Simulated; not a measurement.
A frame of ab initio MD of molten Si39O78 on silicon (001), 894 fs into this leg, kinetic temperature 3813 K, at a set volume with crystal atoms held. The leg lasts 0.9 ps and starts with fresh velocities, so the frame isn't in equilibrium. It is a model cell: composition and starting density were chosen by hand.

```
O26Si37
1.0
   11.60360     0.00000     0.00000
    0.00000    11.60360     0.00000
    0.00000     0.00000    24.94010
Si O
111 78
Direct
  0.16667   0.16667   0.01203
  0.16667   0.50002   0.01203
  0.16667   0.83336   0.01203
  0.50002   0.16667   0.01203
  0.50002   0.50002   0.01203
  0.50002   0.83336   0.01203
  0.83336   0.16667   0.01203
  0.83336   0.50002   0.01203
  0.83336   0.83336   0.01203
  0.16667   0.00000   0.06684
  0.16667   0.33334   0.06684
  0.16667   0.66669   0.06684
  0.50002   0.00000   0.06684
  0.50002   0.33334   0.06684
  0.50002   0.66669   0.06684
  0.83336   0.00000   0.06684
  0.83336   0.33334   0.06684
  0.83336   0.66669   0.06684
  0.00000   0.00000   0.12169
  0.00000   0.33334   0.12169
  0.00000   0.66669   0.12169
  0.33334   0.00000   0.12169
  0.33334   0.33334   0.12169
  0.33334   0.66669   0.12169
  0.66669   0.00000   0.12169
  0.66669   0.33334   0.12169
  0.66669   0.66669   0.12169
  0.00000   0.16667   0.17650
  0.00000   0.50002   0.17650
  0.00000   0.83336   0.17650
  0.33334   0.16667   0.17650
  0.33334   0.50002   0.17650
  0.33334   0.83336   0.17650
  0.66669   0.16667   0.17650
  0.66669   0.50002   0.17650
  0.66669   0.83336   0.17650
  0.16667   0.16667   0.23135
  0.16667   0.50002   0.23135
  0.16667   0.83336   0.23135
  0.50002   0.16667   0.23135
  0.50002   0.50002   0.23135
  0.50002   0.83336   0.23135
  0.83336   0.16667   0.23135
  0.83336   0.50002   0.23135
  0.83336   0.83336   0.23135
  0.16667   0.00000   0.28617
  0.16667   0.33334   0.28617
  0.16667   0.66669   0.28617
  0.50002   0.00000   0.28617
  0.50002   0.33334   0.28617
  0.50002   0.66669   0.28617
  0.83336   0.00000   0.28617
  0.83336   0.33334   0.28617
  0.83336   0.66669   0.28617
  0.00000   0.00000   0.34102
  0.00000   0.33334   0.34102
  0.00000   0.66669   0.34102
  0.33334   0.00000   0.34102
  0.33334   0.33334   0.34102
  0.33334   0.66669   0.34102
  0.66669   0.00000   0.34102
  0.66669   0.33334   0.34102
  0.66669   0.66669   0.34102
  0.00000   0.16667   0.39583
  0.00000   0.50002   0.39583
  0.00000   0.83336   0.39583
  0.33334   0.16667   0.39583
  0.33334   0.50002   0.39583
  0.33334   0.83336   0.39583
  0.66669   0.16667   0.39583
  0.66669   0.50002   0.39583
  0.66669   0.83336   0.39583
  0.68340   0.86399   0.52650
  0.76565   0.49227   0.51352
  0.32391   0.37423   0.96541
  0.11945   0.30116   0.64959
  0.04894   0.91646   0.87072
  0.82177   0.98967   0.71350
  0.99383   0.38870   0.84503
  0.21710   0.14011   0.47874
  0.47199   0.46470   0.56759
  0.12179   0.69801   0.82950
  0.94289   0.19068   0.63081
  0.59823   0.15981   0.86340
  0.58160   0.46816   0.88227
  0.82999   0.97361   0.45870
  0.42184   0.45258   0.78588
  0.01031   0.04263   0.80564
  0.83202   0.51503   0.89942
  0.13963   0.01400   0.69798
  0.73263   0.78151   0.73903
  0.22297   0.76959   0.71177
  0.49048   0.97146   0.59087
  0.40379   0.97188   0.70480
  0.07944   0.66244   0.49083
  0.27128   0.83968   0.56129
  0.20824   0.47726   0.86011
  0.99483   0.73891   0.59204
  0.34360   0.61929   0.64303
  0.51665   0.47080   0.44480
  0.60709   0.02296   0.76283
  0.76297   0.83013   0.87609
  0.24689   0.83676   0.91525
  0.59677   0.67801   0.49366
  0.86080   0.09822   0.89403
  0.55932   0.26912   0.46200
  0.77257   0.70475   0.62062
  0.43402   0.21276   0.53914
  0.95524   0.28205   0.50296
  0.19764   0.87109   0.46463
  0.49835   0.01346   0.94584
  0.90062   0.61546   0.86931
  0.97902   0.60453   0.45475
  0.72542   0.07368   0.88423
  0.21931   0.65547   0.49119
  0.68074   0.22057   0.45332
  0.23514   0.66791   0.67465
  0.50623   0.52925   0.83029
  0.91105   0.01229   0.76930
  0.89877   0.18085   0.45195
  0.74340   0.81083   0.58128
  0.28246   0.06598   0.69213
  0.73481   0.61430   0.47614
  0.01130   0.77341   0.85506
  0.51487   0.10884   0.58575
  0.65903   0.17727   0.01599
  0.35340   0.95096   0.58156
  0.96713   0.37080   0.78322
  0.35620   0.50554   0.02645
  0.60063   0.88985   0.97044
  0.68383   0.74479   0.67861
  0.02036   0.64202   0.55288
  0.69153   0.01398   0.70558
  0.86149   0.45736   0.38407
  0.16823   0.02017   0.47877
  0.79775   0.82405   0.94688
  0.89074   0.41996   0.51168
  0.25447   0.76792   0.85696
  0.40050   0.35472   0.56432
  0.74259   0.57462   0.62041
  0.26993   0.52235   0.80110
  0.41222   0.47627   0.70817
  0.13456   0.59435   0.87230
  0.16920   0.24202   0.96214
  0.14030   0.87774   0.67871
  0.46730   0.02411   0.75758
  0.44422   0.91379   0.39094
  0.57930   0.30910   0.87008
  0.86791   0.85552   0.72675
  0.81150   0.85230   0.43756
  0.93483   0.97100   0.90722
  0.91342   0.76349   0.64784
  0.26341   0.19894   0.54018
  0.35994   0.94191   0.93463
  0.86830   0.36977   0.87416
  0.55869   0.43986   0.95732
  0.86954   0.07773   0.67465
  0.34593   0.14437   0.45712
  0.03815   0.83819   0.97953
  0.35397   0.81921   0.71042
  0.94083   0.21301   0.56842
  0.74113   0.68087   0.78286
  0.56055   0.89460   0.54842
  0.60253   0.14229   0.79756
  0.49652   0.96946   0.65496
  0.98131   0.30567   0.66460
  0.19480   0.50637   0.40170
  0.32265   0.44149   0.90480
  0.71187   0.03186   0.43276
  0.14168   0.36665   0.85466
  0.79597   0.95315   0.52727
  0.93936   0.14320   0.84615
  0.50907   0.21749   0.39695
  0.14062   0.20042   0.40622
  0.54726   0.70834   0.43030
  0.64945   0.87416   0.78778
  0.52585   0.04646   0.88428
  0.11499   0.07511   0.76214
  0.39003   0.24096   0.96713
  0.34537   0.75233   0.59671
  0.32442   0.77173   0.99897
  0.97104   0.98331   0.45124
  0.13475   0.80896   0.59609
  0.08563   0.28338   0.49103
  0.87319   0.17644   0.95159
  0.15119   0.76276   0.76702
  0.09314   0.14454   0.66067
  0.06608   0.82592   0.48504
  0.44856   0.51093   0.49554
```

Computed with PBE, scalar-relativistic without spin-orbit coupling (plane waves to 420 eV, PAW). Sampling: the zone centre alone; Fermi-Dirac width 0.1 eV; no spin polarisation. One k-point is coarse where levels lie close to the Fermi energy, as here: forces can move by some tenths of an eV/Å on a denser mesh.

Problem. What forces act on the atoms?

Solution. 
```
atom      Fx     Fy     Fz
-----  -----  -----  -----
Si1    -0.03   0.23   3.07
Si2     0.71  -0.88  -0.08
Si3    -0.71  -1.14   0.01
Si4     2.18   0.74  -1.02
Si5     0.11  -0.70   1.16
Si6    -1.76   0.04   0.56
Si7    -4.30   0.46   2.02
Si8     0.59   0.05  -0.90
Si9     1.60  -0.32  -1.98
Si10    0.36  -0.67  -0.55
Si11   -0.31  -0.09   0.96
Si12   -0.26   0.32   0.35
Si13   -1.05  -0.08   1.05
Si14    0.69  -0.25   1.17
Si15    0.92   0.28  -0.19
Si16    0.19  -0.05  -0.49
Si17    0.30   0.30  -0.37
Si18   -0.09  -0.34  -0.45
Si19   -0.07   0.00  -0.04
Si20    0.21   0.11   0.10
Si21    0.26  -0.11  -0.07
Si22    0.29   0.27   0.13
Si23    0.05   0.00   0.10
Si24   -0.22  -0.11  -0.15
Si25   -0.14   0.04  -0.11
Si26   -0.19  -0.22  -0.09
Si27   -0.10   0.14  -0.02
Si28   -0.12  -0.06   0.03
Si29   -0.23  -0.01   0.08
Si30    0.07  -0.03   0.04
Si31   -0.01   0.03   0.08
Si32    0.11   0.09   0.07
Si33   -0.08   0.04   0.09
Si34    0.09   0.02   0.08
Si35    0.14  -0.01   0.12
Si36    0.05  -0.01   0.03
Si37    0.10   0.11  -0.16
Si38   -0.07  -0.03  -0.10
Si39    0.08  -0.08  -0.08
Si40    0.02  -0.04  -0.14
Si41   -0.07  -0.09  -0.06
Si42   -0.06   0.13  -0.14
Si43   -0.12   0.01  -0.12
Si44    0.21  -0.06  -0.14
Si45    0.00   0.11   0.02
Si46   -0.28  -0.02  -0.26
Si47    0.06  -0.07   0.16
Si48    0.07   0.32   0.19
Si49   -0.01   0.14  -0.40
Si50    0.15  -0.22   0.08
Si51   -0.03   0.24   0.11
Si52   -0.02  -0.26  -0.11
Si53   -0.01   0.23   0.00
Si54   -0.09   0.07  -0.04
Si55   -0.11  -0.26   0.02
Si56   -0.51  -0.26  -0.31
Si57    0.27  -0.43  -0.14
Si58    0.82   0.45   0.10
Si59   -0.18   0.04  -0.42
Si60    0.27   0.08  -0.17
Si61   -0.49   0.28  -0.39
Si62    0.64   0.11  -0.97
Si63    0.52  -0.10   0.07
Si64   -0.06   0.35   1.52
Si65   -0.39   2.17   0.63
Si66   -0.41   2.34   1.33
Si67    1.15   1.16  -6.11
Si68   -0.58  -0.14  -1.23
Si69   -1.54  -1.71   0.03
Si70   -0.33  -2.96  -3.66
Si71    3.06   0.32  -2.16
Si72    0.46  -1.40   0.87
Si73    2.66  -1.61   0.94
Si74   -0.80  -0.64   0.52
Si75   -1.95  -0.66  -1.09
Si76    1.53  -0.42   1.20
Si77   -0.64  -2.01   2.33
Si78    4.69  -3.47   4.36
Si79   -0.63  -1.94  -4.73
Si80   -2.74   6.20   4.35
Si81    1.86   4.62  -0.61
Si82    2.32   4.35   0.04
Si83    0.12  -3.39   3.97
Si84    1.99   1.24  -1.00
Si85    1.57  -2.14   0.20
Si86    1.63   5.18   4.31
Si87   -2.57   2.69  -3.92
Si88    1.95   2.94   0.10
Si89   -0.94  -1.06  -0.30
Si90    3.59   3.63   1.05
Si91    0.50  -1.14   1.26
Si92   -0.98   5.88   1.68
Si93   -2.33   1.38   0.13
Si94   -3.38  -0.93  -1.65
Si95    2.27   1.22   0.34
Si96   -1.52   0.03  -0.01
Si97    6.79   4.02  -0.87
Si98    3.87   5.18   4.83
Si99    2.26   0.45  -2.10
Si100  -1.20  -2.72  -1.26
Si101   0.96  -3.60   0.38
Si102   0.79  -0.89   1.47
Si103   1.86   2.49  -0.30
Si104   1.16   1.48  -1.49
Si105   1.45  -0.92   1.88
Si106  -5.57   2.87   0.63
Si107  -1.98   2.12   5.02
Si108  -2.15  -0.40   2.33
Si109  -2.00  -0.72   0.16
Si110   0.46   0.95   3.47
Si111  -2.22  -1.99   0.12
O112   -1.35  -2.29   1.19
O113    1.03  -1.66  -1.63
O114   -0.35   2.05  -0.44
O115   -1.98   0.19  -0.31
O116    3.21   1.18   3.37
O117   -1.98  -4.46  -1.35
O118    0.28  -1.58   1.05
O119   -4.55   0.63  -2.22
O120    1.83   2.36   0.31
O121    0.33  -2.17   0.51
O122    0.89  -3.46   0.81
O123    0.00  -0.81   1.09
O124    1.91   2.42  -0.67
O125   -1.39   3.60  -3.16
O126    0.54  -0.29  -0.76
O127   -1.49   0.34  -1.41
O128    1.16   0.78   1.26
O129   -0.04  -1.02  -2.62
O130   -2.95   0.78  -0.93
O131    1.40   0.70  -0.15
O132   -0.59  -2.58  -2.09
O133   -4.61   1.28   2.58
O134   -0.40   0.54   1.39
O135   -0.56  -5.00  -0.51
O136   -0.29  -0.62  -0.03
O137    0.32  -2.05  -0.48
O138   -0.70   0.00   0.98
O139   -0.50  -5.27  -0.05
O140    0.98  -1.15  -2.29
O141    1.59  -1.94   1.64
O142    0.13   0.43   3.17
O143   -0.86  -1.56   0.25
O144   -0.11   0.64  -3.12
O145   -0.17   1.60   2.84
O146   -0.74  -1.27  -1.45
O147    0.93   1.07   0.05
O148    0.27  -1.82   0.18
O149   -4.23  -0.95  -1.14
O150   -2.16  -7.61  -4.77
O151   -0.34   0.46  -0.88
O152    0.47  -2.25  -4.71
O153    2.19  -1.27  -1.54
O154    0.64  -0.22  -0.48
O155    0.50   2.43   2.64
O156   -1.31   1.81  -1.31
O157    4.05   5.61  -6.54
O158    1.87  -0.39   0.50
O159    0.55  -0.29   1.50
O160    1.22   3.56   0.87
O161   -0.84  -0.05  -1.07
O162    0.36   0.51  -0.05
O163   -2.12   1.49   0.79
O164    1.66   0.38   0.81
O165    0.03  -1.19   2.58
O166   -1.75   1.15  -0.87
O167   -1.48  -0.26   0.81
O168   -0.87  -0.16   0.13
O169    0.46   0.78  -0.58
O170   -5.38  -3.68   0.79
O171   -0.21   1.80  -3.43
O172    1.64   0.86  -1.03
O173    0.34  -1.43   2.01
O174    2.22  -1.91   1.40
O175    0.83   1.06   0.92
O176   -0.04   3.36  -2.35
O177   -0.78   1.23  -0.52
O178    0.02  -1.43  -1.04
O179    0.61   1.19   0.92
O180    1.46  -4.44   1.55
O181    0.00   1.08  -0.66
O182   -1.91   0.13  -1.89
O183   -2.52  -0.61  -2.42
O184    1.53  -0.09   0.44
O185    0.59  -0.67  -2.15
O186   -1.03  -2.39   2.24
O187   -1.12  -1.97  -1.48
O188   -0.36  -3.66  -1.31
O189   -0.43   1.61   3.96
```
(forces in eV/Å)
